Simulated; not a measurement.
# Pressure series in hypothetical zinc blende TlBr

Consider TlBr in the zinc blende structure (space group F-43m, No. 216; a = 7.312 Å; a hypothetical phase, not in the database extracts checked).

Cell and atoms are relaxed at each pressure.

Calculations: PBEsol, PAW, 420 eV (spin-orbit coupling left out).

Notes on the quantities. enthalpy: H = E + PV relative to the base's energy.

| variant | band gap | enthalpy | shortest interatomic distance |
|---|---|---|---|
| base | 2.77 eV | – | 3.166 Å |
| pressure −2 GPa | 3.15 eV | -0.69 eV/atom | 3.585 Å |
| pressure −1 GPa | [?] | -0.32 eV/atom | [?] |
| pressure 3 GPa | 2.30 eV | +0.84 eV/atom | 3.006 Å |
| pressure 7 GPa | 1.83 eV | +1.82 eV/atom | 2.890 Å |
| pressure 15 GPa | 1.13 eV | +3.54 eV/atom | 2.753 Å |
| pressure 30 GPa | [?] | +6.29 eV/atom | 2.608 Å |
| pressure 50 GPa | zero | +9.46 eV/atom | 2.489 Å |
| pressure 75 GPa | zero | +12.94 eV/atom | 2.390 Å |
| pressure 100 GPa | zero | +16.07 eV/atom | 2.319 Å |

Some entries are withheld; estimate them.


- pressure −1 GPa, band gap: 2.96 eV
- pressure −1 GPa, shortest interatomic distance: 3.267 Å
- pressure 30 GPa, band gap: 0.23 eV

The mesh was chosen for an insulator and is coarse for the gapless case. Spin-orbit coupling, missing from the scalar runs, can matter with Tl. Load acts through the strain it causes; cell and atoms are relaxed under it. At −2 GPa the bonds stretch far more than at −1 GPa: the cell is near the tension at which it would pull apart, so its size and gap there are sensitive to small errors in the stress. Whether these cells are dynamically stable was not tested. No other phases were tried under pressure. The final runs are not spin-polarised. A zero or small gap of TlBr under pressure 30 GPa and TlBr under pressure 50 GPa can be the functional's error rather than a property of the material.
